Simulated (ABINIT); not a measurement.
Band structure of Co (Fm-3m, 1 atom in the cell).

```
CELL_PARAMETERS angstrom
      0.00000     1.73997     1.73997
      1.73997     0.00000     1.73997
      1.73997     1.73997     0.00000
ATOMIC_POSITIONS crystal
  Co 0.00000 0.00000 0.00000
```
Moments meant for the start (each program seeds them in its own way; μB, in the order of the atoms Co): 3.0.

Method of the run: LDA (PW92), norm-conserving pseudopotentials (PseudoDojo nc-sr-04 LDA standard) (plane waves; ABINIT 10.0.3).

Settings: pseudos = [Co.upf]; ecut = 96 Ry; nsppol = 2; occopt = 3; tsmear = 0.00367493 Ha; ngkpt = 13 13 13; nshiftk = 1; shiftk = 0 0 0; potentials = PseudoDojo nc-sr-04 LDA standard; kptopt = 1; nstep = 60; tolvrs1 = 1e-10; ndtset = 2.

The starting cell comes from a database of computed structures (which also holds hypothetical and non-ambient phases and stackings), without a prior relaxation at this level. Its lattice was rescaled by a random factor within 2.5 % of one. With one magnetic atom in the cell only a parallel order is possible.

Levels in eV from the Fermi level, bands 6 to 13 of the first spin channel:
| point | 6 | 7 | 8 | 9 | 10 | 11 | 12 | 13 |
|---|---|---|---|---|---|---|---|---|
| Γ | -2.63 | -2.63 | -2.63 | -1.43 | -1.43 | 23.14 | 27.75 | 27.75 |
| X | -4.72 | -0.59 | -0.26 | -0.26 | 2.53 | 9.99 | 15.10 | 15.10 |
| W | -3.36 | -3.36 | -1.52 | -0.26 | 8.20 | 8.20 | 10.44 | 11.89 |
| K | -4.14 | -2.23 | -1.25 | -0.57 | 6.14 | 7.73 | 10.68 | 17.57 |
| L | -2.73 | -2.73 | -0.51 | -0.51 | -0.32 | 6.47 | 21.75 | 25.27 |
| U | -4.14 | -2.23 | -1.25 | -0.57 | 6.14 | 7.73 | 10.68 | 17.57 |

Bands cross the Fermi level along this path, so the cell is metallic at this level.

The net moment of the cell came out as 1.59 μB.
